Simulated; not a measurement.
A structure of fluorite-type NiSi2 (1 1 1) on silicon (1 1 1) (film strained to the substrate, faces as cut) off equilibrium:

```xyz
19
Lattice="3.8679 0.0000 0.0387 1.9339 3.3497 -0.0030 -1.1671 0.6443 25.4482" Properties=species:S:1:pos:R:3 pbc="T T T"
Si     2.4378     0.6546     0.6034
Si     2.4949     0.7360     2.9435
Si     4.4262     1.8625     3.7469
Si     4.4352     1.8767     6.1220
Si     2.4968     2.9981     6.8831
Si     2.4765     3.0107     9.2477
Si     2.4646     0.7853    10.0497
Si     2.3790     0.8434    12.4144
Si     0.4247     1.9679    13.1664
Si     0.2330     1.9364    15.4866
Ni     3.3191     1.7135    17.7271
Ni     1.3222     3.0274    20.7564
Ni     1.5607     0.5488    23.8503
Si     1.6382     0.5474    16.7563
Si     1.5255     2.8929    18.4763
Si     3.3757     1.8473    20.0080
Si     1.3703     0.7796    21.5856
Si     1.5018     2.9268    23.0521
Si     3.2240     1.9080    24.8632
```

All values below come from PBE (plane waves to 420 eV, PAW). Spin–orbit coupling is left out; the runs are not spin-polarised. Its k-point mesh 9×9×1, Fermi–Dirac width 0.05 eV.

### Question
What forces act on the atoms (eV/Å, in the order given), and what is the pressure?

### Answer
```
atom      Fx      Fy      Fz
----  ------  ------  ------
Si1   -0.339  -0.254   0.042
Si2    0.026  -0.217   0.062
Si3   -0.013  -0.045  -0.038
Si4    0.017  -0.064  -0.028
Si5   -0.065   0.014  -0.053
Si6   -0.029   0.011   0.034
Si7   -0.090  -0.016  -0.047
Si8   -0.066  -0.013  -0.003
Si9   -0.163  -0.125  -0.082
Si10  -0.031  -0.305  -0.020
Ni11   0.691   0.230  -0.176
Ni12   0.618  -0.186   0.193
Ni13  -0.271   0.638   0.029
Si14   0.071   0.328  -0.177
Si15  -0.480  -0.106  -0.217
Si16  -0.301   0.164   0.041
Si17  -0.028  -0.018  -0.209
Si18   0.145  -0.286   0.321
Si19   0.308   0.250   0.328
```

Pressure: 0.44 GPa.
